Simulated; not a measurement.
Starting geometry of a relaxation of a model of amorphous In9Ga9Zn9O36H4, as a machine-learned potential (CHGNet) left it. It is a model cell: composition and starting density were chosen by hand, and all elements were melted together. Formal charges leave 4 electrons over.

```xyz
67
Lattice="9.3417 0.0000 0.0000 0.0000 9.3417 0.0000 0.0000 0.0000 9.3417" Properties=species:S:1:pos:R:3 pbc="T T T"
In     2.3646     3.4948     1.2213
In     7.0493     6.7111     4.5680
In     0.7037     6.7465     8.8201
In     2.5701     0.2093     1.5717
In     3.2160     3.0450     4.3950
In     6.9517     2.4825     8.2896
In     0.1786     3.9453     7.2233
In     3.6549     5.8981     5.8274
In     8.4858     1.1175     5.6051
Ga     2.5195     9.3312     4.5974
Ga     2.5920     8.9734     7.6004
Ga     4.0887     6.5636     0.1055
Ga     5.5378     0.2338     6.0450
Ga     6.6090     5.6114     7.7196
Ga     4.4146     1.3613     9.0219
Ga     6.5385     1.0292     2.2245
Ga     0.5607     7.5494     5.8434
Ga     5.1693     5.1229     2.7427
Zn     2.0833     6.2606     2.6306
Zn     9.2636     0.5650     9.0471
Zn     0.1053     1.9228     2.6812
Zn     6.8076     8.2205     0.5861
Zn     8.3278     4.9576     1.3921
Zn     6.7991     3.3881     4.7870
Zn     9.0664     8.1281     2.7804
Zn     4.8468     8.1746     3.0697
Zn     0.3230     4.6740     4.0755
O      7.2176     0.8716     0.3852
O      4.7045     1.0870     1.5366
O      4.9245     6.4493     4.1690
O      2.5355     1.0655     8.9577
O      2.1379     1.5185     3.3798
O      4.7642     5.9780     7.8184
O      7.0595     8.5590     2.6807
O      3.6660     5.3468     1.5706
O      5.0984     3.5234     3.7015
O      3.3415     3.8142     6.5004
O      1.7117     4.5752     8.7058
O      4.6021     0.0134     7.6624
O      6.5116     1.8760     6.2076
O      7.7954     4.4868     8.7376
O      6.8059     5.0984     5.9596
O      0.3680     3.8084     2.2355
O      8.9351     1.9434     7.6844
O      2.3508     5.0249     4.2328
O      7.1009     8.5084     5.8827
O      0.3619     6.5515     1.5302
O      2.6231     7.6520     9.0970
O      9.0107     3.2745     5.2818
O      7.3659     7.2948     8.2598
O      6.9908     5.4238     2.7170
O      2.7190     8.0851     3.0605
O      4.4745     0.2054     4.5431
O      7.6017     1.8859     3.4786
O      0.4256     0.2783     1.5734
O      2.5345     7.7584     5.9664
O      9.1723     6.6133     4.2872
O      0.3183     6.0037     6.8854
O      0.5887     8.5844     7.6288
O      5.1304     7.5468     1.1965
O      4.9643     3.0044     8.4839
O      2.2619     1.0698     6.2462
O      0.4692     9.0909     4.6669
H      2.4758     4.4565     8.0815
H      2.7089     1.9164     6.4783
H      4.0905     3.5349     7.1214
H      7.3239     7.8797     7.4275
```

All values below come from PBE, scalar-relativistic without spin-orbit coupling (plane waves to 420 eV, PAW). Sampling: the zone centre alone; Fermi-Dirac width 0.02 eV; no spin polarisation. The cell may change its shape at fixed volume.

Bonds are counted up to In-In 3.12 Å, In-Ga 2.90 Å, In-Zn 2.90 Å, In-O 2.80 Å, In-H 2.08 Å, Ga-Ga 2.68 Å, Ga-Zn 2.68 Å, Ga-O 2.40 Å, Ga-H 1.84 Å, Zn-Zn 2.68 Å, Zn-O 2.42 Å, Zn-H 1.84 Å, O-O 1.58 Å, O-H 1.16 Å, H-H 0.90 Å. Two cations that share two anions don't count as bonded, nor two that share one unless they lie closer than In-In 3.04 Å, In-Ga 2.82 Å, In-Zn 2.82 Å, Ga-Ga 2.61 Å, Ga-Zn 2.61 Å, Zn-Zn 2.61 Å.

Problem. What does the relaxation do?

Solution. The energy falls by 33 meV/atom in 32 steps, and the largest force component goes from 0.90 to 0.018 eV/Å. The run converged. Stress components of up to 2.9 GPa stay. Mean coordination at one set of cut-offs (metal atoms count anions alone where O, N, F or Cl are present): In 5.11 to 5.11, Ga 4.56 to 4.78, Zn 4.33 to 4.33, O 3.61 to 3.67, H 1.00 to 1.00.

Problem. Which 6 atoms move most, and how (Å, apart from the cell's own change and a common shift)?

Solution. 
```
atom     dx     dy     dz
----  -----  -----  -----
H66    0.40  -0.24  -0.90
Zn22  -0.02  -0.81   0.49
Ga15   0.41  -0.66   0.48
In1    0.73  -0.19  -0.44
In5    0.19   0.01  -0.79
H64    0.24  -0.57  -0.51
```
